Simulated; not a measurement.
The parent structure is GaSb in the zinc blende structure (space group F-43m, No. 216).

```yaml
crystal:
  lattice:
    - [0.00000, 3.10671, 3.10671]
    - [3.10671, 0.00000, 3.10671]
    - [3.10671, 3.10671, 0.00000]
  atoms:
    - { symbol: Ga, position: [0.00000, 0.00000, 0.00000] }
    - { symbol: Sb, position: [0.25000, 0.25000, 0.25000] }
```

Cartesian axes are those of the cell as printed.

Method: PBE (PAW, no SOC).

For the base:

Shortest interatomic distance: 2.690 Å
Pressure: 0.0 GPa

Perturbation: tensor shear ε_xy = +2.00 % (engineering shear γ = 0.0400); the atoms relax in the strained cell.

Problem. Predict the new valley order.

Solution. The valley order (the lowest conduction-band minima on the path, energy above the VBM, named in the base's zone) amounts to L along [1-1-1] 0.03 eV; Γ 0.03 eV; L along [111] 0.37 eV; X along [001] 0.72 eV.

Problem. What does the calculation give for the largest internal atomic displacement after the change?

Solution. The largest internal atomic displacement comes out as 0.017 Å.

Problem. Predict the new energy relative to the base.

Solution. The energy goes up by 5.5 meV/atom.

Problem. Estimate the effect on the shortest interatomic distance.

Solution. The shortest interatomic distance shrinks by 0.0155 Å, from 2.690 Å to 2.675 Å.

Problem. Predict the new pressure.

Solution. The pressure (mean of the normal stresses, compression positive) stays 0.0 GPa.

Spin-orbit coupling, missing from the scalar runs, can matter with Sb. No phonon test of stability was made. The final runs are not spin-polarised.
